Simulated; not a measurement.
The parent structure is AlN in the zinc blende structure (space group F-43m, No. 216).

```
AlN
1.0
    0.00000     2.18887     2.18887
    2.18887     0.00000     2.18887
    2.18887     2.18887     0.00000
Al N
1 1
Direct
  0.00000   0.00000   0.00000
  0.25000   0.25000   0.25000
```

Cartesian axes are those of the cell as printed.

Level of theory: PBEsol (plane waves to 420 eV, PAW, scalar-relativistic without spin-orbit coupling).

Before the change:

Pressure: -0.01 GPa

Modification: tensor shear ε_xy = +2.00 % (engineering shear γ = 0.0400), atoms relaxed at fixed cell.

Q: Predict the new pressure.

A: The pressure (mean of the normal stresses, compression positive) goes up by 0.10 GPa (-0.01 GPa → 0.09 GPa).

Q: What happens to the energy relative to the base?

A: The energy rises by 9.4 meV/atom.

The cells carry an imposed strain or load. No phonon test of stability was made. This is not the structure that AlN has at room temperature and ambient pressure.

The program is an electronic-structure code.
